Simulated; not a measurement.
Starting geometry of a relaxation of a model of amorphous Si₃₀N₄₁In, as a machine-learned potential (CHGNet) left it. It is a model cell: composition and starting density were chosen by hand, and all elements were melted together.

```
InN41Si30
1.0
    9.34354     0.00000     0.00000
    0.00000     9.34354     0.00000
    0.00000     0.00000     9.34354
Si N In
30 41 1
Cartesian
  2.62347   3.71407   7.61948
  0.75906   1.64402   7.38153
  9.05861   6.33158   5.00749
  7.57212   3.30210   8.92805
  0.39122   8.17488   2.82209
  4.25402   4.15274   2.83895
  7.96721   3.79267   4.79238
  2.12299   3.84798   1.66208
  6.82185   6.25073   9.03919
  4.31118   8.91948   0.62035
  1.27788   6.34293   7.55411
  7.09383   3.04113   2.67399
  2.49329   1.04396   2.09043
  4.16879   0.87989   4.97310
  6.02207   5.56372   5.08279
  2.53017   8.65440   7.23099
  1.13460   5.06713   3.45260
  5.38075   1.90326   0.80400
  0.30682   5.37918   0.14016
  9.26357   1.87987   0.67495
  7.59070   8.71973   0.73931
  7.28455   6.22638   2.69447
  1.25600   8.61762   0.17259
  1.58960   0.82491   4.79385
  4.28425   6.14096   7.14639
  5.39816   3.20077   6.83083
  8.43640   0.92537   4.95463
  4.60976   6.03045   0.87480
  8.54250   8.27393   7.27580
  6.32676   8.14250   5.29536
  0.87797   6.95808   9.13071
  0.13394   4.64683   4.88656
  2.86143   1.30845   3.74872
  5.42997   2.90420   2.31556
  0.74221   9.16606   7.64371
  5.44859   6.83766   6.08407
  6.04071   0.21788   0.69150
  3.65627   4.60037   1.16423
  4.04350   4.39718   6.94532
  5.91869   2.84349   8.59366
  1.36492   4.74593   8.14373
  8.17645   7.64209   2.09178
  0.42140   1.77017   5.71449
  8.91713   2.38029   8.36829
  4.97238   1.97181   5.86765
  7.31221   6.75040   4.47572
  0.22754   0.01783   4.03345
  2.97571   8.79810   8.83134
  7.58053   9.12208   6.03622
  7.67032   2.21908   4.11220
  1.73139   8.79676   1.88666
  2.53977   4.08365   3.35824
  1.44431   2.27337   1.40089
  2.80393   0.02270   5.74971
  7.52089   4.58290   3.24705
  5.22212   8.97062   4.31930
  0.87681   6.76863   3.78166
  5.13513   6.19083   8.60088
  6.70040   4.22046   5.96714
  7.51076   7.78178   8.58879
  2.74974   6.90480   6.90506
  9.26387   6.85663   6.58162
  2.31533   2.14243   7.71902
  0.72349   4.85663   1.71094
  9.07478   0.20784   0.68121
  4.10153   7.49234   1.53806
  4.88761   5.38870   3.83466
  8.01739   4.99198   8.87172
  3.88048   1.16392   1.13957
  7.84567   2.66512   1.21223
  6.28946   6.01357   1.35028
  3.92868   7.39046   3.61446
```

All values below come from PBE, scalar-relativistic without spin-orbit coupling (plane waves to 420 eV, PAW). Sampling: the zone centre alone; Fermi-Dirac width 0.02 eV; no spin polarisation. The cell may change its shape at fixed volume.

Bonds are counted up to Si-Si 2.60 Å, Si-N 2.14 Å, Si-In 2.78 Å, N-N 1.70 Å, N-In 2.56 Å, In-In 3.12 Å. Two cations that share two anions don't count as bonded, nor two that share one unless they lie closer than Si-Si 2.38 Å, Si-In 2.71 Å, In-In 3.04 Å.

Q: What does the relaxation do?

A: The energy falls by 19 meV/atom in 12 steps, and the largest force component goes from 0.73 to 0.023 eV/Å. The calculation finished and met its thresholds. Stress components of up to 2.9 GPa stay. Mean coordination at one set of cut-offs (metal atoms count anions alone where O, N, F or Cl are present): Si 4.00 to 4.00, N 3.00 to 3.00, In 3.00 to 3.00. A later run seeded with moments lost them.

Q: Which 12 atoms move most, and how (Å, apart from the cell's own change and a common shift)?

A: 
```csv
atom,dx,dy,dz
In72,-0.12,0.05,-0.13
N41,0.05,0.04,0.15
N70,-0.11,-0.08,-0.04
N57,0.12,0.02,0.02
Si18,0.11,0.00,0.03
N36,0.05,-0.10,0.00
N64,-0.07,0.02,0.08
N66,-0.07,-0.03,-0.07
N61,0.02,0.08,0.04
Si19,-0.01,0.02,0.09
N65,0.05,-0.01,-0.07
N38,-0.03,0.02,0.08
```
